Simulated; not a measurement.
Subject: the formation energy of TeO2 (P4₁2₁2) from the elements. Reaction: Te (P3₁21) + O2 (gas) → TeO2 (P4₁2₁2). A negative value means that the right-hand side lies lower. The value is per atom of the solid.

TeO2 (P4₁2₁2), 12 atoms in the cell, k-point mesh 8×8×6 on the run's own vectors.
```cif
data_O8Te4
_chemical_formula_sum 'Te4 O8'
_space_group_name_H-M_alt 'P41212'
_space_group_IT_number 92
_space_group_name_Hall 'P 4abw 2nw'
_cell_length_a 4.86410
_cell_length_b 4.86410
_cell_length_c 7.53423
_cell_angle_alpha 90.000
_cell_angle_beta 90.000
_cell_angle_gamma 90.000
loop_
_atom_site_label
_atom_site_type_symbol
_atom_site_symmetry_multiplicity
_atom_site_Wyckoff_symbol
_atom_site_fract_x
_atom_site_fract_y
_atom_site_fract_z
_atom_site_occupancy
Te1 Te 4 a 0.02212 0.02212 0.00000 1
O1 O 8 b 0.14106 0.25125 0.19236 1
```

Te (P3₁21), 3 atoms in the cell, k-point mesh 12×12×6 on the run's own vectors. Conventional cell: a = 4.316 Å, b = 4.316 Å, c = 5.967 Å, α = 90.00°, β = 90.00°, γ = 120.00°.

An isolated O2 molecule (triplet) in a box of 11 × 11 × 13 Å.

Plane-wave PAW calculations with the program, its default PAW set, cutoff 420 eV, 500 eV for r2SCAN. The structures are at rest with PBE+D3(BJ); other levels are single points on them, but for the rows marked own geometry. HSE06 runs on coarser k-point meshes, mended by the PBE difference between the two meshes. Neutral cells; Fermi-Dirac smearing of at most 0.05 eV in the solids, energies taken to zero width. The lattices are those relaxed with PBE+D3(BJ), so at other levels the solids can be strained, which adds to the spread. No zero-point or thermal terms. No structure search was made; lower ones may exist. The runs are scalar-relativistic, without spin-orbit coupling.

### Question
Predict the value from PBE+D3(BJ).

### Answer
-1.04 eV/atom, for Te (P3₁21) + O2 (gas) → TeO2 (P4₁2₁2).

### Question
What do the other levels give, and how wide is the spread?

### Answer
| Functional | value (eV/atom) | less PBE+D3(BJ) |
|---|---|---|
| r2SCAN+D4 | -1.10 | -0.06 |
| HSE06+D3(BJ) | -0.99 | 0.05 |
| r2SCAN+D4 (own geometry) | -1.10 | -0.06 |

The levels shown span 0.11 eV/atom, from r2SCAN+D4 (-1.10) to HSE06+D3(BJ) (-0.99).
